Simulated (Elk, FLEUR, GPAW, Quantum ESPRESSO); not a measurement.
# Gd (P6_3/mmc, 2 atoms in the cell) computed with different codes at matched settings

Self-consistent single point, at a second geometry (lattice scaled by 0.98). First geometry:

```
Gd
1.0
    3.62882     0.00000     0.00000
   -1.81441     3.14265     0.00000
    0.00000     0.00000     5.88047
Gd
2
Direct
  0.33333   0.66667   0.25000
  0.66667   0.33333   0.75000
```
Moments meant for the start (each program seeds them in its own way; μB, in the order of the atoms Gd Gd): 7.0 7.0.

Shared settings, as Quantum ESPRESSO writes them: occupations = smearing; smearing = gauss; degauss = 0.0073499 Ry; nspin = 2; K_POINTS = automatic 7 7 4 0 0 0. Potentials and cutoffs stand in the table.

```json
[
 {"code": "Elk", "model": "PBE, all-electron FP-LAPW, Elk's shipped species files, APW+lo basis with extra local orbitals", "ΔF from the first geometry (meV/atom)": "–", "size of the net moment (μB/atom)": "7.60", "cutoff": "rgkmax 7.5"},
 {"code": "FLEUR", "model": "PBE, all-electron FLAPW (FLEUR), scalar-relativistic valence", "ΔF from the first geometry (meV/atom)": "–", "size of the net moment (μB/atom)": "7.63", "cutoff": "Kmax 3.8 1/bohr"},
 {"code": "GPAW", "model": "PBE, GPAW PAW datasets PBE (gpaw-data 1.0.1)", "ΔF from the first geometry (meV/atom)": "14.1", "size of the net moment (μB/atom)": "7.67", "cutoff": "850 eV"},
 {"code": "Quantum ESPRESSO", "model": "PBE, SSSP 1.1.2 efficiency (PBE) pseudopotentials", "ΔF from the first geometry (meV/atom)": "–", "size of the net moment (μB/atom)": "4.00", "cutoff": "50 Ry"}
]
```

A dash marks a value that a program does not give, or that is left out as unsure.

Quantum ESPRESSO's moment (4.00 against 7.60 to 7.67 μB/atom) is an artefact of too few bands. The run had 22 bands per spin for the 36 valence electrons of the cell. With all majority-spin bands full, the net moment can't exceed 4.00 μB/atom, so the usual ferromagnetic state of Gd was out of reach. Its ΔF is left out for that reason. More bands (nbnd) are needed.

On Elk's run: spin-orbit coupling is off. The magnetic order is the one reached from the typed start; others were not searched systematically. With U or open f shells several self-consistent states can exist. The f electrons are in the valence without U or exact exchange, which can misplace them near the Fermi level. Spin-orbit terms, which matter for f shells, are left out.

The net moments of Elk, FLEUR and GPAW, which reached the ferromagnetic state, lie between 7.60 and 7.67 μB/atom.

Elk and FLEUR treat all electrons, but the usual bases taken here (sphere radii, linearisation, local orbitals, empty states) were not tested for convergence, so the values are no reference for the others.

The starting cell comes from a database of computed structures (which also holds hypothetical and non-ambient phases and stackings), without a prior relaxation at this level. Its lattice was rescaled by a random factor within 2.5 % of one. For this run, on top of that: lattice scaled by 0.98.

Left out of this page: unnamed code (with a known weakness of the program).
